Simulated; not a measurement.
The reference is Mg2Si (space group Fm-3m, No. 225; a = 6.364 Å). Axes: x, y, z lie along the cube axes.

(Cell as relaxed with PBE.)

Levels (PAW, earlier PAW set): PBE (420 eV, scalar-relativistic without spin-orbit coupling); PBEsol (420 eV, no SOC).

Each level relaxes its own structure.

```
base                         PBE       PBEsol
-------------------  -----------  -----------
volume per atom         21.48 Å³     21.09 Å³
lattice parameter a  12.027 bohr  11.953 bohr
band gap                 0.22 eV      0.12 eV
```

It is then changed as follows: uniaxial stress, 2 GPa tension along x, with the cell and atoms free to relax against it.

```tsv
quantity	PBE	PBEsol
valley order (the lowest conduction-band minima on the path, energy above the VBM, named in the base's zone)	X along [010] 0.17 eV; X along [100] 0.26 eV; L along [111] 1.14 eV	[?]
strain response (xx, yy, zz)	(+1.90, −0.31, −0.31) %	[?]
valence-band top at Γ (three highest levels, from the VBM)	0.00, 0.00, -0.10 eV	[?]
```

Task: What does PBEsol give?

Result: 
- valley order (the lowest conduction-band minima on the path, energy above the VBM, named in the base's zone), PBEsol: X along [010] 0.07 eV; X along [100] 0.16 eV; L along [111] 1.18 eV
- strain response (xx, yy, zz), PBEsol: (+1.86, −0.31, −0.31) %
- valence-band top at Γ (three highest levels, from the VBM), PBEsol: 0.00, 0.00, -0.10 eV

Both order the valleys alike; the two agree on the valence-band top at Γ. Neither level is exact; PBEsol is the comparison here, not a measurement.

Beyond what the load breaks, stability against distortions was not tested. A zero or small gap of Mg2Si can be the functional's error rather than a property of the material.
